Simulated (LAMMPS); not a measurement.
One dislocation with several potentials (radii follow their cost): a straight 1/2<110> edge dislocation in Al (fcc), in a cylinder whose rim holds the anisotropic elastic field, partials started 6 glide steps apart. K is the energy factor of the logarithmic elastic energy, the core energy is taken at a radius of one Burgers vector b, and the ribbon is the width of the hcp band between the partials.

The levels:
- EAM-type AlFe_mm.eam.fs: classical force field (static), pair style eam/fs, file AlFe_mm.eam.fs (LAMMPS); Mendelev, Srolovitz, Ackland and Han, J Mater Res 20, 208-218 (2005)
- EAM-type Al_mm.eam.fs: classical force field (static), pair style eam/fs, file Al_mm.eam.fs (LAMMPS)
- MEAM AlSiMgCuFe.meam: classical force field (static), pair style meam, file AlSiMgCuFe.meam (LAMMPS); Jelinek, Groh, Horstemeyer, Houze, Kim, Wagner, Moitra and Baskes, Phys Rev B, 85, 245102 (2012)
- MEAM MoCoNiVFeAlCr_2nn.meam: classical force field (static), pair style meam, file MoCoNiVFeAlCr_2nn.meam (LAMMPS); Wang, J., Kwon, H., Kim, H.S. et al. A neural network model for high entropy alloy design. npj Comput Mater 9, 60 (2023).

```json
[
 {"potential": "EAM-type AlFe_mm.eam.fs", "K": "45.5 GPa", "core energy": "0.11 eV/Å", "ribbon": "8.6 Å"},
 {"potential": "EAM-type Al_mm.eam.fs", "K": "43.9 GPa", "core energy": "0.15 eV/Å", "ribbon": "6.8 Å"},
 {"potential": "MEAM AlSiMgCuFe.meam", "K": "41.3 GPa", "core energy": "0.17 eV/Å", "ribbon": "4.0 Å"},
 {"potential": "MEAM MoCoNiVFeAlCr_2nn.meam", "K": "43.9 GPa", "core energy": "0.16 eV/Å", "ribbon": "6.7 Å"}
]
```

Caution: the potential EAM-type AlFe_mm.eam.fs is made for dilute Fe in Al.
